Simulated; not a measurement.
A calculation on HgO (P3₂21, No. 154; start mp-1077107; the trigonal cinnabar-type phase, not the orthorhombic one) returned lattice constant a 3.662 Å, lattice parameter c 8.841 Å, equilibrium volume per atom 17.11 Å³/atom.

Q: Which level of theory produced these numbers?
A) LDA
B) PBE
C) PBEsol
D) PBE-D3(BJ)

A: D, PBE-D3(BJ)

The others give: PBEsol 3.614 Å, 8.746 Å, 16.49 Å³/atom; PBE 3.808 Å, 9.010 Å, 18.86 Å³/atom; LDA 3.522 Å, 8.617 Å, 15.43 Å³/atom.

Unless a cell is named, each level is at its own relaxed cell (LDA 15.43, PBE 18.86, PBE-D3(BJ) 17.11, PBEsol 16.49 Å³/atom).

Caveats: the relaxation could not lower the start's symmetry, so the cell can be a saddle point above a distorted one (PBEsol, PBE, LDA, PBE-D3(BJ)). The program's density-functional and Hartree–Fock values are scalar-relativistic unless marked +SOC, with PAW data made under PBE.

A start named mp-… is a Materials Project structure.
